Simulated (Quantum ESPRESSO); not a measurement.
Quantum ESPRESSO 7.5, DFT, PBE, plane waves, SSSP 1.1.2 efficiency PBE: Al(100) slab of 7 layers, 1x1 (Al7), unrelaxed, 7 atoms. Basis and mesh were picked for this test and aren't claimed converged.

| Quantity | Value |
|---|---|
| cell | 2.86, 2.86, 24.15 Å; 90, 90, 90° |
| task | scf |
| k mesh | 12×12×1 |
| ecutwfc | 45 Ry |
| ecutrho | 360 Ry |
| occupations | smearing |
| smearing | mv |
| degauss | 0.02 Ry |
| conv_thr | 7e-09 Ry |
| tprnfor | true |
| tstress | false |
| k-point pools (-nk) | 8 |
| diagonalization | david (default) |
| k-points computed | 28 |
| bands | 15 |
| electrons | 21 |
| G-vectors of the density | 154359 |
| FFT grid | 36×36×288 |
| symmetry operations | 16 |

Settings of this run: mixing_mode = local-TF, mixing_beta = 0.1, mixing_ndim = 8; 8 ranks.

```tsv
SCF iteration	band solver's avg # of iterations (first pass)	estimated scf accuracy (Ry)
1	3.3	0.61953542
2	1.2	0.56389499
3	1.1	0.01523589
4	6.3	0.01476787
5	1.1	0.01621545
6	1.0	0.01033719
7	2.2	0.04180303
8	2.1	0.00538359
9	4.1	0.00990317
10	2.8	0.01368365
11	1.2	0.00522453
12	1.1	0.00237577
13	2.6	0.00008652
14	6.0	0.00039825
15	1.1	0.00042421
16	2.6	0.00006181
17	2.7	0.00000235
18	4.6	0.00000757
19	1.1	0.00000984
20	1.0	0.00000727
21	1.0	0.00000352
22	1.0	0.00000935
23	1.0	0.00000679
24	1.0	0.00000564
25	1.2	0.00000350
26	1.0	0.00000210
27	2.0	0.00000009
28	4.2	0.00000047
29	3.6	0.00000010
30	2.1	2.2E-09
```

It converged after 30 SCF iterations.

Task: The cycle is slow. Which setting should be changed?

Result: One answer among several that fit: mixing_beta = 0.7 (13 SCF iterations), all else kept. The other changes of this size gave: mixing_beta = 0.2 (17); mixing_beta = 0.4 (18); mixing_mode = plain (24); mixing_mode = TF (44). The first change moves the result by: energy under 0.001 meV/atom, forces (largest component) 0.15 meV/Å. Counts are of single runs.
